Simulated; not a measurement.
## By hand: formation energy of Al20SiO32 (P1) from the elements

Subject: the formation energy of Al20SiO32 (P1) from the elements. Reaction: Si (diamond) + 20 Al (fcc) + 16 O2 (gas) → Al20SiO32 (P1). Negative: the products are lower in energy. The value is per atom of the solid.

Al20SiO32 (P1), 53 atoms in the cell; this is a structure built by hand that this text hasn't matched to a measured one. Conventional cell: a = 7.918 Å, b = 7.981 Å, c = 8.026 Å, α = 90.18°, β = 91.49°, γ = 90.73°.

The program with PAW potentials; structures come from PBE relaxations, nuclei static, no net charge. The program runs with its default PAW set. Larger cells are relaxed from a start prepared with the learned potential CHGNet, on a coarser mesh till forces fall under 0.03 eV/Å, which some starts already meet. A dispersion term (D3(BJ), or D4 for r2SCAN) was computed beside these levels and is taken off wherever the name lacks it.

Total energies of the cells in eV, at zero smearing width. They compare only within one column; the weights balance every element.

| cell | atoms | weight | PBE |
|---|---|---|---|
| Al20SiO32 (P1) | 53 | +2 | -29618.11260 |
| Si (diamond) | 2 | −1 | -1271.61962 |
| Al (fcc) | 1 | −40 | -537.50370 |
| O2 (gas) | 2 | −32 | -1129.93688 |

PBE: 2 × (-29618.11260) − (-1271.61962) − 40 × (-537.50370) − 32 × (-1129.93688) = -306.477 eV; dividing by 106 atoms gives -2.89 eV/atom.

What follows from the PBE value: A formula unit of Al20SiO32 has 53 atoms, so it forms with -2.8913 × 53 = -153.239 eV, or -14785.3 kJ/mol at 96.485 kJ/mol per eV.
